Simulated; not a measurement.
Consider CaFe$_{2}$As$_{2}$ (space group I4/mmm, No. 139; non-magnetic, in the collapsed tetragonal form; a cell from a computed database, its experimental status unchecked).

```xyz
5
Lattice="-1.9650 1.9650 5.0954 1.9650 -1.9650 5.0954 1.9650 1.9650 -5.0954" Properties=species:S:1:pos:R:3 pbc="T T T"
Ca     0.0000     0.0000     5.0954
Fe     0.0000     1.9650     2.5477
Fe     1.9650     0.0000     2.5477
As     0.0000     0.0000     8.7973
As     0.0000     0.0000     1.3936
```

Method: plane-wave PAW DFT at the PBEsol level (unnamed code 420 eV), spin-orbit coupling left out.

Base values:

* **c/a ratio**: 2.593
* **Lattice parameter a**: 3.930 Å

Perturbation: cell and atoms relaxed at a pressure of 5 GPa.

**Question.** Predict the new c/a ratio and lattice parameter a.

**Answer.** The c/a ratio falls by 0.035 to 2.558; the lattice parameter a drops by 0.0395 Å, from 3.930 Å to 3.890 Å.

Load acts through the strain it causes; cell and atoms are relaxed under it. Whether these cells are dynamically stable was not tested. Competing high-pressure phases were not computed. Ferromagnetic starting moments died away for the base. Stripe antiferromagnetic order, which the real compound shows at ambient pressure and low temperature in an orthorhombic cell with a longer c axis, was not tried, so these values describe the collapsed phase only. The base started in Fmmm and relaxed to I4/mmm at this level. All final runs are without spin polarisation.
